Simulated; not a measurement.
**A computed series for Ce: pressure series**

Start from Ce in the fcc (Cu type) structure (space group Fm-3m, No. 225; a = 4.7316 Å).

Cell and atoms are relaxed at each pressure.

Computed with PBE, PAW, 420 eV (scalar-relativistic without spin-orbit coupling), earlier PAW set.

Notes on the quantities. enthalpy: H = E + PV relative to the base's energy.

```csv
case,enthalpy,volume per atom
base,–,26.48 Å³
pressure −2 GPa,-0.34 eV/atom,28.08 Å³
pressure −1 GPa,-0.17 eV/atom,27.22 Å³
pressure 0.3 GPa,+0.05 eV/atom,26.28 Å³
pressure 0.7 GPa,+0.11 eV/atom,26.03 Å³
pressure 1.5 GPa,+0.24 eV/atom,25.55 Å³
pressure 3 GPa,+0.48 eV/atom,24.77 Å³
pressure 5 GPa,+0.78 eV/atom,23.90 Å³
pressure 7.5 GPa,+1.15 eV/atom,22.99 Å³
pressure 10 GPa,+1.50 eV/atom,(withheld)
```

Question: Complete the table.

Answer: 
- pressure 10 GPa, volume per atom: 22.22 Å³

The 4f electrons are in the valence with no U and their state was not checked, so volumes and moments can be off. Load acts through the strain it causes; cell and atoms are relaxed under it. Stability against distortions was not tested. No other phases were tried under pressure. Starting moments died away, wholly or in part, for the base; another magnetic solution may exist. The final runs are not spin-polarised.
